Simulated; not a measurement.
Take GaSe in the beta-GaS type structure (space group P6_3/mmc, No. 194; a = 3.754 Å, c = 16.118 Å; layered, stacked along the Cartesian z axis) as the base. Axes: x lies along a and z along c of the hexagonal cell.

Computed with r2SCAN+rVV10 (plane waves to 500 eV, PAW, no spin-orbit coupling).

Modification: the cell is scaled by 1.0281 in all directions; the atoms relax in the strained cell.

### Question
Predict the stress tensor and what it implies for the stiffness.

### Answer
Stress of the strained cell less that of the base (GPa, compression positive):
```
  -3.29    0.00    0.00
   0.00   -3.29    0.00
   0.00    0.00   -0.93
```

Then B = −ΔP/(ΔV/V₀) with ΔV/V₀ = 0.0867 gives secant stiffness values (nonlinear terms included at this strain): B (at held cell shape, above the free-shape value) ≈ 29 GPa.

As a check, the harmonic strain energy −½ V₀ Δσ:ε is 16 meV/atom; the computed energy rise is 18 meV/atom.

No phonon test of stability was made.

The program is a quantum-chemistry and plane-wave code.
